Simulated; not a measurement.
**Response to strain in TaC**

Base system: TaC in the rock salt structure (space group Fm-3m, No. 225; a = 4.476 Å; relaxed with 0.1 eV smearing). Axes: x, y, z lie along the cube axes.

Strains are applied to the cell and any free atomic positions relax; under biaxial strain the out-of-plane vector relaxes too.

Level of theory: PBE, PAW, 420 eV (no SOC).

Candidates:
(a) biaxial strain +1.43 %, plane normal [110], relaxed out of plane
(b) uniaxial strain ε_yy = +0.54 %
(c) biaxial strain −1.86 %, plane normal [111], relaxed out of plane

Notes on the quantities. energy relative to the base: free energy F.

### Question
Order them by energy relative to the base, lowest first.

### Answer
(b) uniaxial strain ε_yy = +0.54 % (+0.7 meV/atom), (a) biaxial strain +1.43 %, plane normal [110], relaxed out of plane (+9.3 meV/atom), (c) biaxial strain −1.86 %, plane normal [111], relaxed out of plane (+16 meV/atom)

A biaxial case was relaxed in a doubled cell and then solved in the primitive one. Stability against distortions was not tested. All final runs are without spin polarisation. An odd electron count without spin: TaC.
